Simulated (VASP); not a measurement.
## NaF: band gap against strain

NaF (rock salt, Fm-3m, 12.913 Å³/atom and stress up to 0.03 GPa in the relaxed cell, cube axes along x, y and z) under an equal strain ε along x and y, with z held. PBE in VASP (plane waves, PAW), 600 eV, 12×12×12 Γ-centred mesh, Gaussian smearing 0.05 eV; ions are relaxed, or left where forces stay under 0.02 eV/Å, within the symmetry of each cell. Gaps are the smallest on the run's k-mesh, which can miss an edge that lies off it, without spin-orbit coupling; in all rows the valence edge lies at Γ and the conduction edge at Γ.

Here s stands for strain and Eg for gap.

| strain (%) | gap (eV) |
|---|---|
| -3.00 | ? |
| -1.50 | 6.263 |
| -1.00 | 6.209 |
| -0.50 | 6.156 |
| 0.00 | 6.104 |

The 4 complete rows are fitted with a straight line, Eg against s. Means: s -0.75000, Eg 6.1830. About the means, the sum of products is -0.13250 and the sum of squares of s is 1.2500; the slope is their ratio. Least squares gives Eg = 6.1035 - 0.10600·s. Residuals (row less fit): 0.0005, -0.0005, -0.0005, 0.0005; standard error 0.0007 (degrees of freedom: 2). Over these rows the gap moves by -10.60 ± 0.06 eV per unit strain.

**Question.** Predict the withheld Eg at s = -3.00 from the fit, and compare with the calculation.

**Answer.** Eg = 6.1035 - 0.10600 × (-3.0) = 6.4215 eV. The calculation gives 6.428 eV, 0.0065 eV above the prediction (2.0 % of the range of Eg in the table). The row lies outside the fitted rows, so this is an extrapolation. From the scatter of the fitted rows alone, a prediction at this place has a standard error of 0.0016 eV, so the miss is 4.1 times that.

A polynomial of degree 2 through the 6 other runs of the series gives 6.430 there, so most of the miss is curvature that the fit leaves out. Rows are the converged runs of the series near zero and its far end, less any whose ions stayed unrelaxed beside relaxed ones; series whose fitted rows scatter by over a few per cent of the range, as at a crossing or softening among them, aren't shown in this form. Most that stay on the fit to the last digits aren't either.
